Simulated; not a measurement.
Antifluorite Na2Te, treated with PBE0 (plane waves, PAW).

Settings: plane-wave cutoff 460 eV, 6×6×6 k mesh, Fermi–Dirac smearing 0.01 eV, scalar-relativistic PAW data made under PBE.

Cell (measured lattice):

Space group Fm-3m (No. 225); a = 7.3000 Å, b = 7.3000 Å, c = 7.3000 Å, α = 90.00°, β = 90.00°, γ = 90.00°

| atom | site | symmetry | x | y | z |
|---|---|---|---|---|---|
| Na | 8c | -43m | 0.2500 | 0.2500 | 0.2500 |
| Te | 4a | m-3m | 0.0000 | 0.0000 | 0.0000 |
(The calculation used a cell of 3 atoms; values per cell refer to that cell.)

Estimate the band gap that the calculation returns.


- band gap = 3.48 eV (on the SCF k mesh)

Note: cell and atoms aren't relaxed at this level.

Spin–orbit coupling is not included; with these elements it can move the gap by several tenths of an eV or more.

Cost on a shared machine: very roughly 100 core-seconds.

The program is a first-principles code.
